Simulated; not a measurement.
Take GaN in the zinc blende structure (space group F-43m, No. 216) as the base.

```xyz
2
Lattice="0.0000 2.2490 2.2490 2.2490 0.0000 2.2490 2.2490 2.2490 0.0000" Properties=species:S:1:pos:R:3 pbc="T T T"
Ga     0.0000     0.0000     0.0000
N      1.1245     1.1245     1.1245
```

Cartesian axes are those of the cell as printed.

Computed with Kohn–Sham DFT with the PBEsol functional, run with PAW and 420 eV plane waves, no SOC.

Before the change:

| Item | Result |
|---|---|
| Band gap | 1.70 eV |
| Valence-band top at Γ | 0.00, 0.00, 0.00 eV |
| Shortest interatomic distance | 1.948 Å |

One thing is altered: tensor shear ε_xy = +1.14 % (engineering shear γ = 0.0228), atoms relaxed at fixed cell.

**Question.** Predict the new energy relative to the base, stress, band gap, valence-band top at Γ and shortest interatomic distance.

**Answer.** The energy increases by 2.8 meV/atom; the stress (xx, yy, zz, yz, xz, xy; compression positive) amounts to (0.05, 0.05, -0.01, 0.00, 0.00, -3.46) GPa; the band gap shrinks by 0.09 eV (1.70 eV → 1.61 eV); the valence-band top at Γ (three highest levels, from the VBM) changes from 0.00, 0.00, 0.00 eV to 0.00, -0.08, -0.15 eV; the shortest interatomic distance shrinks by 0.006 Å (1.948 Å → 1.942 Å).

The cells carry an imposed strain or load. No phonon test of stability was made. This is not the structure that GaN has at room temperature and ambient pressure.
